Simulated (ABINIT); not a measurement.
Input and output of a self-consistent single point for Sn (R-3m, 2 atoms in the cell) (ABINIT).

Method of the run: PBE, norm-conserving pseudopotentials (PseudoDojo nc-sr-05 PBE standard) (plane waves; ABINIT).

```xyz
2
Lattice="0.0000 3.2542 3.2542 3.2542 0.0000 3.2542 3.2542 3.2542 0.0000" Properties=species:S:1:pos:R:3 pbc="T T T"
Sn     0.0289     0.0289     0.0289
Sn     1.6271     1.6271     1.6271
```

Reference input (self-consistent single point, DFT, PBE, plane waves, norm-conserving pseudopotentials (PseudoDojo nc-sr-05 PBE standard)): pseudos = [Sn.upf]; ecut = 980 eV; ixc = 11; occopt = 3; tsmear = 0.02 eV; ngkpt = 3 3 3; nshiftk = 1; shiftk = 0 0 0; potentials = PseudoDojo nc-sr-05 PBE standard; nband = 19; kptopt = 2; nstep = 60. This run's input differs from it in these lines:

```diff
@@ -20,3 +20,3 @@
 tsmear 0.02 eV
-nband 19
+nband 14
 kptopt 2
```

The program printed (abridged):

```
--- !BeginCycle
solver: {iscf: 7, nstep: 60, nline: 4, wfoptalg: 0, }
tolerances: {tolvrs: 1.00E-10, }
...

     iter   Etot(hartree)      deltaE(h)  residm     vres2
 ETOT  1  -154.36776653525    -1.544E+02 7.923E-01 1.180E+03
 ETOT  2  -157.38650875137    -3.019E+00 4.418E-02 1.477E+03
 ETOT  3  -157.60522170565    -2.187E-01 4.107E-03 3.350E+02
 ETOT  4  -157.62460042202    -1.938E-02 5.780E-05 1.955E+02
 ETOT  5  -157.64697456367    -2.237E-02 3.964E-05 3.063E+01
   [... 51 lines left out ...]
 ETOT 57  -157.65100774057     1.161E-04 5.098E-06 6.027E-01
 ETOT 58  -157.65106838992    -6.065E-05 1.408E-04 6.119E-01
 ETOT 59  -157.65107064744    -2.258E-06 5.099E-06 6.119E-01
 ETOT 60  -157.65107058420     6.324E-08 5.748E-07 6.130E-01

 Cartesian components of stress tensor (hartree/bohr^3)
  sigma(1 1)= -1.49726252E-04  sigma(3 2)= -1.48279148E-05
  sigma(2 2)= -1.40729378E-04  sigma(3 1)=  2.72366816E-05
  sigma(3 3)= -1.55087812E-04  sigma(2 1)= -8.59613357E-05
 scprqt:  WARNING -
  nstep=   60 was not enough SCF cycles to converge;
  potential residual=  6.130E-01 exceeds tolvrs=  1.000E-10

 ----iterations are completed or convergence reached----

 reduced coordinates (array xred) for    2 atoms
       0.004434999999      0.004434999999      0.004434999999
       0.250000000000      0.250000000000      0.250000000000
   [... lines left out ...]
 Fermi (or HOMO) energy (eV) =   2.30936   Average Vxc (eV)=  -8.93580
   [... lines left out ...]
 prteigrs : prtvol=0 or 1, do not print more k-points.

--- !EnergyTerms
kinetic             :  9.38536910548323E+01
hartree             :  4.39628439983232E+01
xc                  : -4.41700692027096E+01
Ewald energy        : -8.58355289731234E+01
psp_core            :  6.64468326902436E+00
local_psp           : -9.38415320973875E+01
non_local_psp       : -7.82651586331623E+01
internal            : -1.57651070584203E+02
'-kT*entropy'       : -3.62658037445202E-16
total_energy        : -1.57651070584203E+02
total_energy_eV     : -4.28990379760670E+03
band_energy         : -1.54951581846592E+01
...

-Cartesian components of stress tensor (GPa)         [Pressure=  4.3694E+00 GPa]
- sigma(1 1)= -4.40509769E+00  sigma(3 2)= -4.36252242E-01
- sigma(2 2)= -4.14040056E+00  sigma(3 1)=  8.01330705E-01
- sigma(3 3)= -4.56284020E+00  sigma(2 1)= -2.52906938E+00

 Calculation completed.
```

The run ended unconverged after 60 iterations. 

The starting cell has typed, rounded lattice constants, without a prior relaxation at this level. Its lattice was rescaled by up to half a per cent. One atom was moved a little off its site on purpose.

Cost on one core of a shared machine: roughly 2 min.
